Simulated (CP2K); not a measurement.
CP2K run on LiBr (Fm-3m, 2 atoms in the cell): self-consistent single point.

Method: PBEsol, GPW, DZVP-MOLOPT-SR-GTH basis, GTH-PBE potentials (GTH_POTENTIALS) run with CP2K.

```xyz
2
Lattice="3.9032 0.0000 0.0000 1.9516 3.3803 0.0000 1.9516 1.1268 3.1870" Properties=species:S:1:pos:R:3 pbc="T T T"
Li     0.0000     0.0000     0.0000
Br     3.9032     2.2535     1.5935
```

Reference input (self-consistent single point, DFT PBE, GPW, DZVP-MOLOPT-SR-GTH basis, GTH-PBE potentials (GTH_POTENTIALS)): CUTOFF = 400 Ry; REL_CUTOFF = 40 Ry; SMEAR/METHOD = FERMI_DIRAC; ELECTRONIC_TEMPERATURE = 232.09 K; KPOINTS/SCHEME = MONKHORST-PACK 10 10 10; GAMMA_CENTERED = T; XC_FUNCTIONAL = PBE; Li/BASIS_SET = DZVP-MOLOPT-SR-GTH-q3; Li/POTENTIAL = GTH-PBE-q3; Br/BASIS_SET = DZVP-MOLOPT-SR-GTH-q7; Br/POTENTIAL = GTH-PBE-q7; METHOD = GPW. This run's input differs from it in these lines:

```diff
@@ -44,3 +44,6 @@
     &XC
-      &XC_FUNCTIONAL PBE
+      &XC_FUNCTIONAL
+        &PBE
+          PARAMETRIZATION PBESOL
+        &END PBE
       &END XC_FUNCTIONAL
```

Output (repeated stretches shortened):

```
 SCF WAVEFUNCTION OPTIMIZATION

  Step     Update method      Time    Convergence         Total energy    Change
     1 NoMix/Diag. 0.20E+00      -     0.86520395       -20.9376924334 -2.09E+01
     2 Broy./Diag. 0.20E+00      -     0.00929990       -20.7945807767  1.43E-01
     3 Broy./Diag. 0.20E+00      -     0.04158118       -20.8479749469 -5.34E-02
     4 Broy./Diag. 0.20E+00      -     0.00241334       -20.9249152148 -7.69E-02
     5 Broy./Diag. 0.20E+00      -     0.00222118       -20.9142797374  1.06E-02
     6 Broy./Diag. 0.20E+00      -     0.00037644       -20.9081582809  6.12E-03
   [... 2 lines left out ...]
     9 Broy./Diag. 0.20E+00      -     0.00003595       -20.9082142951  5.95E-05
    10 Broy./Diag. 0.20E+00      -     0.00000467       -20.9081424857  7.18E-05
    11 Broy./Diag. 0.20E+00      -     0.00000523       -20.9081605397 -1.81E-05
    12 Broy./Diag. 0.20E+00      -     0.00000018       -20.9081673200 -6.78E-06
  *** SCF run converged in    12 steps ***

  Overlap energy of the core charge distribution:               0.00000000000001
  Self energy of the core charge distribution:                -33.99242240875233
  Core Hamiltonian energy:                                      6.49352077725840
  Hartree energy:                                              10.97938039821062
  Exchange-correlation energy:                                 -4.38864608672917
  Electronic entropic energy:                                  -0.00000000000000
  Fermi energy:                                                 0.07950713786429

  Total energy:                                               -20.90816732001247
  Total energy (extrapolated to T->0):                        -20.90816732001247

   [... lines left out ...]

 STRESS| Analytical stress tensor [bar]
 STRESS|                        x                   y                   z
 STRESS|      x       -1.06028241236E+04   4.67480965733E+00   3.30539975524E+00
 STRESS|      y        4.67480965733E+00  -1.06081798785E+04   1.87805638183E+00
 STRESS|      z        3.30539975524E+00   1.87805638183E+00  -1.06094917024E+04
 STRESS| 1/3 Trace                                            -1.06068319015E+04
```

The run converged in 12 iterations. Against the reference run the pressure goes from 0.14 to -1.06 GPa and the gap on the mesh goes from 4.852 to 4.644 eV.

The starting cell comes from a database of computed structures (which also holds hypothetical and non-ambient phases and stackings), without a prior relaxation at this level. Its lattice was rescaled by a random factor within 2.5 % of one. Values carry the incompleteness of an atom-centred basis. The potentials were made for another functional than the one used.

Cost on one core of a shared machine: roughly 30 s.
